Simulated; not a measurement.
**Spinel ZnAl2O4**

Computed with PBE-D4 (PAW).

Run with plane-wave cutoff 500 eV, 8×8×8 k mesh, gaussian smearing 0.02 eV, scalar-relativistic PAW data made under PBE.

Cell (relaxed at this level):

```
Al2ZnO4
1.0
    0.00000     4.05665     4.05665
    4.05665     0.00000     4.05665
    4.05665     4.05665     0.00000
Al Zn O
4 2 8
Cartesian
  3.04249   5.07082   3.04249
  5.07082   3.04249   3.04249
  3.04249   3.04249   5.07082
  5.07082   5.07082   5.07082
  0.00000   0.00000   0.00000
  2.02833   2.02833   2.02833
  4.95672   3.15659   4.95672
  6.98505   5.18491   5.18491
  4.95672   4.95672   3.15659
  5.18491   6.98505   5.18491
  3.15659   3.15659   3.15659
  6.98505   6.98505   6.98505
  3.15659   4.95672   4.95672
  5.18491   5.18491   6.98505
```

- band gap: 4.02 eV (on the SCF k mesh)

Computed values are for the static lattice.

Computing time: around 100 core-seconds (rough).
